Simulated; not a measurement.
Start of a relaxation of (GaAs)7/(ZnTe)7 zinc blende (110) superlattice on GaAs (the substrate's cell is 0.1 % off cubic on its mesh, so the two in-plane strains differ):

```
CELL_PARAMETERS angstrom
      4.06417     0.00000     0.00000
      0.00000     5.74176     0.00000
      0.00000     0.00000    30.25756
ATOMIC_POSITIONS crystal
  Ga 0.00000 0.00000 0.00000
  As 0.50000 0.25000 0.00000
  Ga 0.50000 0.50000 0.06716
  As 0.00000 0.75000 0.06716
  Ga 0.00000 0.00000 0.13432
  As 0.50000 0.25000 0.13432
  Ga 0.50000 0.50000 0.20148
  As 0.00000 0.75000 0.20148
  Ga 0.00000 0.00000 0.26864
  As 0.50000 0.25000 0.26864
  Ga 0.50000 0.50000 0.33580
  As 0.00000 0.75000 0.33580
  Ga 0.00000 0.00000 0.40296
  As 0.50000 0.25000 0.40296
  Zn 0.50000 0.50000 0.47439
  Te 0.00000 0.75000 0.47439
  Zn 0.00000 0.00000 0.55008
  Te 0.50000 0.25000 0.55008
  Zn 0.50000 0.50000 0.62578
  Te 0.00000 0.75000 0.62578
  Zn 0.00000 0.00000 0.70148
  Te 0.50000 0.25000 0.70148
  Zn 0.50000 0.50000 0.77718
  Te 0.00000 0.75000 0.77718
  Zn 0.00000 0.00000 0.85287
  Te 0.50000 0.25000 0.85287
  Zn 0.50000 0.50000 0.92857
  Te 0.00000 0.75000 0.92857
```

Calculation: PBE (plane waves to 420 eV, PAW). No spin–orbit coupling. Its k-point mesh 8×6×1, Fermi–Dirac width 0.01 eV.

Held fixed: cell quantities a, b, angles; free forces relaxed under 0.02 eV/Å.

Task: What does it relax into, and how much energy is released?

Result: The energy falls by 0.810 eV, and the end has space group Pmm2, which the start had and the run cannot lower.

```
CELL_PARAMETERS angstrom
      4.06417     0.00000     0.00000
      0.00000     5.74176     0.00000
      0.00000     0.00000    30.44031
ATOMIC_POSITIONS crystal
  Ga 0.00000 0.00830 0.00466
  As 0.50000 0.24882 0.00057
  Ga 0.50000 0.49340 0.06760
  As 0.00000 0.74207 0.06846
  Ga 0.00000 0.99474 0.13489
  As 0.50000 0.24466 0.13463
  Ga 0.50000 0.49415 0.20148
  As 0.00000 0.74403 0.20148
  Ga 0.00000 0.99474 0.26807
  As 0.50000 0.24466 0.26833
  Ga 0.50000 0.49340 0.33536
  As 0.00000 0.74207 0.33449
  Ga 0.00000 0.00830 0.39829
  As 0.50000 0.24882 0.40239
  Zn 0.50000 0.47751 0.46983
  Te 0.00000 0.76184 0.47387
  Zn 0.00000 0.99436 0.54952
  Te 0.50000 0.27202 0.54862
  Zn 0.50000 0.49206 0.62517
  Te 0.00000 0.76963 0.62540
  Zn 0.00000 0.99285 0.70148
  Te 0.50000 0.27015 0.70148
  Zn 0.50000 0.49206 0.77778
  Te 0.00000 0.76963 0.77756
  Zn 0.00000 0.99436 0.85344
  Te 0.50000 0.27202 0.85434
  Zn 0.50000 0.47751 0.93313
  Te 0.00000 0.76184 0.92909
```
